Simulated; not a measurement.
## How far PBE-D3(BJ) and r2SCAN+rVV10 part for SnO, one layer a cell, next layer shifted by [1/2, 1/2], start I4/mmm

Take SnO in the litharge type structure (space group P4/nmm, No. 129; a = 3.837 Å, c = 4.759 Å; layered, stacked along the Cartesian z axis) as the base.

(Cell as relaxed with PBE-D3(BJ).)

Levels (PAW): PBE-D3(BJ) (420 eV, no spin-orbit coupling); r2SCAN+rVV10 (500 eV, spin-orbit coupling left out).

Each level relaxes its own structure.

| base | PBE-D3(BJ) | r2SCAN+rVV10 |
|---|---|---|
| volume per atom | 17.52 Å³ | 17.14 Å³ |
| lattice parameter a | 3.837 Å | 3.793 Å |
| band gap | zero | 0.01 eV (nearly closed) |

One thing is altered: the layers are restacked (one layer a cell, next layer shifted by [1/2, 1/2], start I4/mmm; a/√3 is a third of the long diagonal of a hexagonal layer's cell, and shifts in brackets are in units of the in-plane vectors) and relaxed. Both levels end in I4/mmm, whose symmetry leaves no sideways force on the layers, so they could not slide back to the lower litharge stacking: this is a hypothetical, symmetry-held stacking.

```csv
quantity,PBE-D3(BJ),r2SCAN+rVV10
energy relative to the base (σ→0) (to 0.01 eV only: unlike meshes or grids),+0.10 eV/atom,+0.09 eV/atom
gap between layers,4.45 Å,4.67 Å
"gap character (in this cell's own zone, which can be folded)","indirect, Γ–X (20 % along) → Γ","indirect, k = (0, 0, 0.167) in the run's primitive reciprocal basis → k = (1/4, -1/4, 1/4) in the run's primitive reciprocal basis"
```

The two energies relative to the base differ by no more than the 0.01 eV to which they can be read, so they agree; PBE-D3(BJ)'s gap between layers lies 0.22 Å below r2SCAN+rVV10's; they disagree on the gap character. Neither level is exact; r2SCAN+rVV10 is the comparison here, not a measurement.

No phonon test of stability was made. All final runs are without spin polarisation. A zero or small gap of SnO can be the functional's error rather than a property of the material. k-point labels follow each cell's own Brillouin zone.
